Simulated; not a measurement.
```yaml
crystal:
  lattice:
    - [3.84492, 0.00000, 0.00000]
    - [-1.92246, 3.32980, 0.00000]
    - [0.00000, 0.00000, 51.47259]
  atoms:
    - { symbol: Zn, position: [0.33333, 0.66667, 0.00055] }
    - { symbol: S, position: [0.33333, 0.66667, 0.04636] }
    - { symbol: Zn, position: [0.66667, 0.33333, 0.06182] }
    - { symbol: S, position: [0.66667, 0.33333, 0.10761] }
    - { symbol: Zn, position: [0.33333, 0.66667, 0.12308] }
    - { symbol: S, position: [0.33333, 0.66667, 0.16888] }
    - { symbol: Zn, position: [0.66667, 0.33333, 0.18435] }
    - { symbol: S, position: [0.66667, 0.33333, 0.23015] }
    - { symbol: Zn, position: [0.33333, 0.66667, 0.24562] }
    - { symbol: S, position: [0.33333, 0.66667, 0.29142] }
    - { symbol: Zn, position: [0.66667, 0.33333, 0.30689] }
    - { symbol: S, position: [0.66667, 0.33333, 0.35269] }
    - { symbol: Zn, position: [0.33333, 0.66667, 0.36816] }
    - { symbol: S, position: [0.33333, 0.66667, 0.41395] }
    - { symbol: Zn, position: [0.66667, 0.33333, 0.42943] }
    - { symbol: S, position: [0.66667, 0.33333, 0.47522] }
    - { symbol: Zn, position: [0.33333, 0.66667, 0.49070] }
    - { symbol: S, position: [0.33333, 0.66667, 0.53649] }
    - { symbol: Zn, position: [0.66667, 0.33333, 0.55197] }
    - { symbol: S, position: [0.66667, 0.33333, 0.59776] }
    - { symbol: Zn, position: [0.33333, 0.66667, 0.61324] }
    - { symbol: S, position: [0.33333, 0.66667, 0.65904] }
    - { symbol: Zn, position: [0.66667, 0.33333, 0.67452] }
    - { symbol: S, position: [0.66667, 0.33333, 0.72031] }
    - { symbol: Zn, position: [0.33333, 0.66667, 0.73579] }
    - { symbol: S, position: [0.33333, 0.66667, 0.78159] }
    - { symbol: Zn, position: [0.66667, 0.33333, 0.79694] }
    - { symbol: S, position: [0.66667, 0.33333, 0.84251] }
    - { symbol: Cd, position: [0.33333, 0.66667, 0.86435] }
    - { symbol: S, position: [0.33333, 0.66667, 0.91354] }
    - { symbol: Cd, position: [0.66667, 0.33333, 0.93555] }
    - { symbol: S, position: [0.66667, 0.33333, 0.98501] }
```

These are PBE (plane waves to 420 eV, PAW) values and carry that method's errors. No spin–orbit coupling; PBE gaps are too small against experiment. Its k-point mesh 9×9×1, Fermi–Dirac width 0.01 eV.

This cell holds two materials in layers. Name them, and give its gap.

A (0001) superlattice of 14 layers of ZnS and 2 of CdS (both in the wurtzite type), in-plane lattice that of ZnS; the cell holds Zn14S16Cd2 (ZnS held in this type, which need not be the stable form).
The strain of bulk CdS held on this lattice, in plane and along the normal comes out as -8.37 %, then +7.21 % and the PBE gap of the superlattice over the mesh and listed points off it is 1.27 eV.
